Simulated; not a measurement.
An input (PBE, PAW, cutoff 420 eV, no spin-orbit coupling):

Input:
```yaml
crystal:
  lattice:
    - [4.6367685975, 0, 0]
    - [0, 4.6367685975, 0]
    - [2.3183842987, -2.3183842987, 3.182258444]
  atoms:
    - { symbol: Ba, position: [0, 0, 0] }
    - { symbol: S, position: [0.5, 0.5, 0] }
basis: { ecutwfc: 420, ecutrho_ratio: 4, xc_grid: 2, fft_grid_basis: typed }
kpoints: { mp_grid: { grid: [9, 9, 9] } }
hamiltonian:
  xc: pbe
  dispersion: none
  pseudopotentials: { kind: paw }
scf: { occupations: { method: fermi_dirac, width: 0.05 } }
relax: { f_tol: 0.005, max_steps: 50, cell: { stress_tol: 0.01, fix: [a, b, gamma] } }
output: { forces: true, stress: true }
checkpoint: { write: state.ck, write_every: 1000 }
```

### Question
Which symmetry and how many k-points will the program report, and about how many plane waves at Γ?

### Answer
Space group I4/mmm (ITA 139) with 16 operations, k-points 75 of 729, and 1355 plane waves at Γ.

### Question
And the final pressure?

### Answer
-1.17 GPa (compression positive).

The cells carry an imposed strain or load. Whether these cells are dynamically stable was not tested. The cell was made from BaS in the rock salt structure (space group Fm-3m, No. 225) by this change: biaxial strain +2.00 %, plane normal [001], relaxed out of plane.
